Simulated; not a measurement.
Start from WC (space group P-6m2, No. 187; relaxed with 0.1 eV smearing).

```
CELL_PARAMETERS angstrom
      2.92246     0.00000     0.00000
     -1.46123     2.53092     0.00000
      0.00000     0.00000     2.84619
ATOMIC_POSITIONS crystal
  W  0.00000 0.00000 0.00000
  C  0.33333 0.66667 0.50000
```

Cartesian axes are those of the cell as printed.

Computed with Kohn–Sham DFT with the PBE functional, run with PAW and 420 eV plane waves, no spin-orbit coupling.

For the base:

The shortest interatomic distance is 2.207 Å and the band gap is zero.

Modification: uniaxial strain ε_xx = −0.50 %, all other strain components held at zero, atoms relaxed at fixed cell.

Q: Estimate the effect on the shortest interatomic distance.

A: The shortest interatomic distance decreases by 0.004 Å to 2.203 Å.

Q: Estimate the effect on the energy relative to the base.

A: The energy rises by 0.6 meV/atom.

Q: Estimate the effect on the stress.

A: The stress (xx, yy, zz, yz, xz, xy; compression positive) amounts to (3.6, 1.1, 0.9, 0.0, 0.0, 0.0) GPa.

Q: How does this affect the band gap?

A: The band gap stays zero.

Stability against distortions was not tested. All final runs are without spin polarisation.
